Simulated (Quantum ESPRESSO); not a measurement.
Quantum ESPRESSO is run on MgAl2O4 (Fd-3m, 14 atoms in the cell), and the run fails. The aim is a self-consistent single point with DFT, PBE, plane waves, GBRV 1.5 ultrasoft (PBE) pseudopotentials.

Cell that was meant: a = 5.7137 Å, b = 5.7137 Å, c = 5.7137 Å, α = 60.00°, β = 60.00°, γ = 60.00°.

Part of the input:

```fortran
O     0.4161600000    0.8612800000    0.8612800000
O     0.3887200000    0.3887200000    0.3887200000
O     0.8612800000    0.4161600000    0.8612800000
O1     0.3887200000    0.3887200000    0.8338400000
K_POINTS automatic
6 6 6  0 0 0
```

Log, with long lists cut:

```
     This program is part of the open-source Quantum ESPRESSO suite
     for quantum simulation of materials; please cite

 %%%%%%%%%%%%%%%%%%%%%%%%%%%%%%%%%%%%%%%%%%%%%%%%%%%%%%%%%%%%%%%%%%%%%%%%%%%%%%
     Error in routine read_cards (14):
     species O1 in ATOMIC_POSITIONS is nonexistent
 %%%%%%%%%%%%%%%%%%%%%%%%%%%%%%%%%%%%%%%%%%%%%%%%%%%%%%%%%%%%%%%%%%%%%%%%%%%%%%

     stopping ...
```

From the messages shown, name the fault and mend the input.

The fault is an atom label that is not in the list of species. Labels in the positions must match the species card. To fix it, correct the label. The program stopped before any SCF iteration.

An input that runs soundly differs in these lines (not the only fix; some lines may just follow from the change or write a value another way):
```diff
-O1     0.3887200000    0.3887200000    0.8338400000
+O     0.3887200000    0.3887200000    0.8338400000
```

With that input, the run converged in 12 iterations: free energy E − TS -7316.2305 eV; top of the valence band (on the code's own zero) 6.55 eV; gap on the k-point mesh 5.44 eV; pressure 7.53 GPa; largest force (vector length) 0.300 eV/Å (DFT, PBE, plane waves, GBRV 1.5 ultrasoft (PBE) pseudopotentials).

On the sound input: the starting cell comes from a database of computed structures (which also holds hypothetical and non-ambient phases and stackings), without a prior relaxation at this level. With a pressure of about 8 GPa the cell is away from its equilibrium volume at this level.
